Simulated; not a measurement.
BiOF, response to strain and stress

The parent structure is BiOF (space group P4/nmm, No. 129).

```
BiOF
1.0
    3.73665     0.00000     0.00000
    0.00000     3.73665     0.00000
    0.00000     0.00000     6.16274
Bi O F
2 2 2
Cartesian
  0.00000   1.86833   4.86758
  1.86833   0.00000   1.29516
  0.00000   0.00000   0.00000
  1.86833   1.86833   0.00000
  1.86833   0.00000   4.00237
  0.00000   1.86833   2.16037
```

Cartesian axes are those of the cell as printed.

Strains are applied to the cell and any free atomic positions relax; under stress the whole cell relaxes.

Level of theory: PBEsol, no SOC.

```csv
change,band gap,volume per atom,electron mass,gap character,space group
base,3.17 eV,14.34 Å³,"0.89 mₑ along k, 0.41 mₑ across (at Z)",–,P4/nmm (No. 129)
"uniaxial stress, 0.5 GPa tension along x",3.14 eV,14.36 Å³,"0.87 mₑ along k, 0.41 mₑ across (at Z)",direct at Z,Pmmn (No. 59)
tensor shear ε_xy = −3.76 %,?,14.32 Å³,?,"indirect, T → Z",Cmme (No. 67)
"uniaxial stress, 2 GPa tension along x",3.04 eV,14.42 Å³,"0.41 mₑ along x, 0.39 mₑ along y, 0.83 mₑ along z (at Z)",direct at Z,Pmmn (No. 59)
```

Task: What belongs in the blanks?

Result: 
- tensor shear ε_xy = −3.76 %, band gap: 3.09 eV
- tensor shear ε_xy = −3.76 %, electron mass: 1.1 mₑ along k, 0.41 mₑ across (at Z)

With Bi present, leaving out spin-orbit coupling can change the band edges. Effective masses come from finite differences of ±0.01 Å⁻¹. Along k means along the line from Γ to the band edge. Stability under load was not tested beyond the relaxation. k-point labels follow each cell's own Brillouin zone.
